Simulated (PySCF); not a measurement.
PySCF 2.14.0, R2SCAN/def2-svp, df: La(OiPr)(NH2)2 (CC(C)[O][La]([NH2])[NH2]), 18 atoms. The geometry is a generated start, not checked to be a minimum at this level.

| Property | Value |
|---|---|
| task | energy |
| method | r2scan |
| basis | def2-svp |
| two-electron scheme | density fitting |
| mol.max_memory | 3000 MB |
| mf.max_cycle | 100 |
| mf.init_guess | minao (default) |
| mf.DIIS | CDIIS (default) |
| mf.diis_space | 8 (default) |
| mf.conv_tol | 1e-09 (default) |
| mf.grids.level | 3 (default) |
| effective core potentials | those of the basis set, past Kr |
| basis functions | 171 |
| grid points | 216832 |

```xyz
18

La     1.2455     0.7420     0.7181
O     -0.0500    -0.8134     0.7056
C     -1.1824    -0.9660    -0.0778
C     -1.1959    -2.3726    -0.6995
C     -1.2530     0.1009    -1.1952
H     -2.0831    -0.8594     0.5606
H     -0.3454    -2.4850    -1.3707
H     -2.1171    -2.5408    -1.2505
H     -1.1141    -3.1143     0.0919
H     -1.2935     1.1060    -0.7526
H     -0.3703     0.0079    -1.8438
H     -2.1441    -0.0503    -1.8033
N      3.2771     0.5692     1.8001
H      3.5031    -0.3086     2.2754
H      3.6010     1.3112     2.4254
N      0.3929     2.8224     0.1786
H      0.4142     3.5436     0.9011
H      0.7151     3.3072    -0.6633
```

Charge 0 and multiplicity 1 are set for this test and not shown to be the ground state.

One run each on 2 threads, 1 BLAS thread. Values of level_shift (Hartree) tried: 0 (default), 0.1, 0.3, 1.

Question: How does the count of Fock builds change with level_shift (Hartree), and where is it least?

Answer: Fewest Fock builds, within one of each other: 0 (default) with 15, 0.1 with 15. The count rises to 71 at 1. All converge to one solution.

```
level_shift (Hartree)  Fock builds            end
---------------------  -----------  -------------
0 (default)                     15  same solution
0.1                             15  same solution
0.3                             25  same solution
1                               71  same solution
```
